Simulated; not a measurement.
# By hand: formation energy of MgC6 (R-3m) from the elements

We look at the formation energy of MgC6 (R-3m) from the elements. Reaction: Mg (hcp) + 6 C (graphite) → MgC6 (R-3m). A negative value means that the right-hand side lies lower. The value is per atom of the solid.

MgC6 (R-3m), 7 atoms in the cell; this is a structure built by hand that this text hasn't matched to a measured one. Conventional cell: a = b = 4.3421 Å, c = 11.8119 Å, α = β = 90.00°, γ = 120.00°.

The program with PAW potentials; structures come from PBE+D3(BJ) relaxations, nuclei static, no net charge. The program runs with its default PAW set. Other levels take these structures. The lattices are those relaxed with PBE+D3(BJ), so at other levels the solids can be strained, which adds to the spread.

Total energies of the cells in eV, at zero smearing width. They compare only within one column; the weights balance every element.

```
cell          atoms  weight   PBE+D3(BJ)         RPBE
------------  -----  ------  -----------  -----------
MgC6 (R-3m)       7      +2  -3428.80287  -3438.02204
Mg (hcp)          2      −1  -3848.18914  -3853.20354
C (graphite)      4      −3  -1004.33912  -1008.87576
```

PBE+D3(BJ): 2 × (-3428.80287) − (-3848.18914) − 3 × (-1004.33912) = 3.601 eV; dividing by 14 atoms gives 0.26 eV/atom.

RPBE: 2 × (-3438.02204) − (-3853.20354) − 3 × (-1008.87576) = 3.787 eV; dividing by 14 atoms gives 0.27 eV/atom.

What follows from the PBE+D3(BJ) value: A formula unit of MgC6 has 7 atoms, so it forms with 0.2572 × 7 = 1.800 eV, or 173.7 kJ/mol at 96.485 kJ/mol per eV.
